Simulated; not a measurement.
The slab is alpha-Al2O3(0001), fully hydroxylated, (sqrt3 x sqrt3)R30 cell, 3 oxygen layers, lowest OH layer fixed; cell 8.3 x 8.3 Å at 120°; about 4 Å thick over the host's atoms, 18 atoms held. Level of theory: PBE-D3(BJ) (plane waves to 420 eV, PAW). k mesh 1 x 1 x 1. The slab states were run without spin polarisation. A thicker slab, a larger cell or a denser mesh can move such energies by a tenth of an eV or more. All energies are electronic energies at 0 K, without vibrations. Each state was relaxed from one prepared geometry.

One H2O a cell is brought to the surface left by an earlier step (the surface fragment of BCl3 exchanges a second ligand with a neighbouring O-H group), after HCl has left. Relaxed result near the molecule:

| atom | x (Å) | y (Å) | z (Å) |
|---|---|---|---|
| O(1) | -2.003 | 2.841 | 6.379 |
| O(2) | -4.053 | 6.933 | 6.182 |
| O(3) | -3.856 | 4.201 | 6.282 |
| O(5) | -1.559 | 8.370 | 6.208 |
| O(6) | -1.599 | 5.399 | 6.082 |
| O(7) | -4.076 | 1.237 | 6.154 |
| Al(9) | -2.464 | 1.405 | 5.312 |
| Al(10) | -4.776 | 5.494 | 5.326 |
| Al(13) | -2.376 | 4.167 | 4.878 |
| O(16) | -3.139 | 2.677 | 4.017 |
| H(50) | -3.083 | 6.989 | 6.074 |
| H(53) | -1.346 | 8.684 | 7.098 |
| H(54) | -1.838 | 5.625 | 7.008 |
| H(55) | -4.710 | 1.979 | 6.192 |
| H(56) | 0.294 | 6.945 | 7.109 |
| B(a0) | -3.071 | 3.396 | 7.021 |
| Cl(a2) | -3.374 | 3.161 | 8.785 |
| O(c0) | -2.498 | 6.349 | 8.492 |
| H(c1) | -2.828 | 5.571 | 8.977 |
| H(c2) | -3.279 | 6.683 | 7.996 |

Q: What is the adsorption energy against the free H2O and the slab before, and how much of it is dispersion?

A: -0.58 eV (negative: bound); the D3 term gives -0.19 eV of it. Its closest contacts to the rest of the cell: O(c0)...H(54) 1.78 Å, H(c2)...H(50) 1.96 Å, H(c2)...O(2) 1.99 Å.
